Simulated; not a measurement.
Functionals compared on NH2 on the 1x1 (111) surface of rock-salt TiN (cut with top plane Ti), one in a 2x2 cell, started at the site 'hollow Ti-Ti-Ti over Ti at depth 2.3 Å', in the program (plane waves, PAW). The structure was relaxed with PBE; the other rows are single points on it, each with its references at the same level. Cutoff 420 eV (500 eV for r2SCAN).

Host crystal: rock-salt TiN, a metal or without a clear band gap (PBE).

Set-up: 31 atoms, 7.2 Å thick at the start under the adsorbate (thin: gaps and levels are the slab's own); mesh 5x5x1; 0.1 eV smearing; dipole correction on; 12 atoms held, the rest relaxed; symmetry of the start imposed; no spin, no spin-orbit, no U, no dispersion correction. At the end it is bonded to 3 Ti. In PBE it is, or lies within 0.03 eV of, the lowest of the starts that converged. These notes are the PBE run's. Adsorption energies are against NH3(g) − ½ H2(g). A negative adsorption energy means that the adsorbate is more stable on the surface than in its reference.

```
functional  adsorption energy (eV)  work function of the top face (eV)  change of the work function (eV)         rough cost of the single point
----------  ----------------------  ----------------------------------  --------------------------------  -------------------------------------
PBE                          -1.58                                3.50                             -1.14                                      –
RPBE                         -1.32                                3.40                             -1.14          around 3 core-minutes (rough)
r2SCAN                       -1.89                                3.51                             -1.28  about 8 core-minutes (a rough figure)
```

The program is a code for electronic structure.
